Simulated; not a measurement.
Step 2 of the relaxation of S on the Mo site in monolayer 1H MoS2, charge 0: positions (Å) and forces (eV/Å). These are PBE, PAW (plane waves to 420 eV) values and carry that method's errors. 3×3×1 Γ-centred k-points, no spin polarisation. The relaxation began from host sites, with small random moves.

```
48
Lattice="12.7386 0.0000 0.0000 -6.3693 11.0320 0.0000 0.0000 0.0000 20.0000" Properties=species:S:1:pos:R:3:forces:R:3 pbc="T T T"
S      0.0745     1.7984    10.0441   -0.0914    0.0752   -0.0695
S      1.6301     0.8863    11.4671   -0.1615    0.0872    0.2700
S      1.6519     0.8682     8.5335   -0.2724    0.2070   -0.1931
Mo    -1.6876     4.7139    10.0055    1.0970   -0.6186   -0.0631
S     -0.0117     3.7513    11.4495   -0.0499   -0.2516    0.6618
S     -0.0274     3.7424     8.5973    0.0901   -0.2470   -0.7882
Mo    -3.1666     7.3709    10.0083    0.0558    0.2441   -0.1160
S     -1.5830     6.4984    11.5897   -0.1251   -0.0311    0.0205
S     -1.5895     6.4978     8.4128   -0.1282   -0.0325    0.0655
Mo    -4.7351     9.9979    10.0044   -0.1965    0.7271   -0.0298
S     -3.1458     9.1755    11.5964   -0.1165   -0.0787   -0.0263
S     -3.1472     9.1764     8.4142   -0.0864   -0.1187    0.0702
Mo     3.3037     1.8305    10.0027   -0.6350   -0.0440    0.0011
S      4.8187     0.8845    11.6007   -0.0710    0.0929   -0.1119
S      4.8171     0.8809     8.4117   -0.0537    0.1216    0.0655
Mo     1.6797     4.6867    10.0076   -0.7341   -0.3987   -0.0387
S      3.2196     3.6683    11.5612   -0.0288    0.1572    0.1040
S      3.2102     3.6719     8.4463   -0.0023    0.0817   -0.1246
Mo     0.0010     7.3927     9.9984   -0.1225   -0.4592   -0.0382
S      1.5852     6.4927    11.5809    0.1634   -0.1486    0.0034
S      1.5862     6.4836     8.4141    0.1063   -0.1463    0.0556
Mo    -1.5832    10.0983    10.0053   -0.0677    0.1525   -0.0198
S     -0.0076     9.1956    11.5881    0.0027   -0.0050   -0.1894
S     -0.0132     9.1998     8.4102   -0.0119   -0.0373    0.2114
Mo     6.3581     1.8171    10.0033   -0.0136   -0.2793   -0.0120
S      7.9027     0.8733    11.5864    0.0843    0.1923   -0.0676
S      7.8980     0.8809     8.4103    0.0544    0.1306    0.0593
Mo     4.7877     4.6057     9.9986   -0.0364   -0.2248    0.0266
S      6.3622     3.6647    11.5591    0.0810    0.1544    0.0574
S      6.3670     3.6637     8.4411    0.0288    0.1476   -0.0181
Mo     3.1698     7.3634     9.9947   -0.3720    0.1381    0.0079
S      4.7616     6.4395    11.5607    0.1110   -0.0118    0.0170
S      4.7649     6.4357     8.4336    0.1183    0.0122   -0.0111
Mo     1.5574    10.0932     9.9959    0.2202    0.1294   -0.0013
S      3.1243     9.1665    11.5884    0.1324   -0.0573   -0.0951
S      3.1222     9.1685     8.3987    0.1352   -0.0711    0.1151
Mo     9.4226     1.8265     9.9932    0.7637   -0.0111    0.0352
S     11.0822     0.8831    11.4555    0.1067    0.0754    0.3812
S     11.0858     0.9038     8.5495    0.1135   -0.0783   -0.3688
Mo     7.9508     4.6019    10.0030   -0.0055   -0.0718   -0.0555
S      9.5432     3.6807    11.5527   -0.2600   -0.0558    0.1362
S      9.5278     3.6889     8.4349   -0.0895   -0.0440    0.0173
Mo     6.3546     7.3563     9.9999    0.1725   -0.0898   -0.0319
S      7.9640     6.4477    11.5561   -0.1136   -0.0676    0.0644
S      7.9654     6.4520     8.4470   -0.0759   -0.0991    0.0032
Mo     4.7103     9.9851     9.9938    0.3807    1.1530   -0.0432
S      6.3551     9.1802    11.5669   -0.0650   -0.1465   -0.0005
S      6.3591     9.1821     8.4266   -0.0314   -0.1537    0.0648
```

The cell's energy here lies 1.17 eV above the relaxed end, reached after 11 steps.
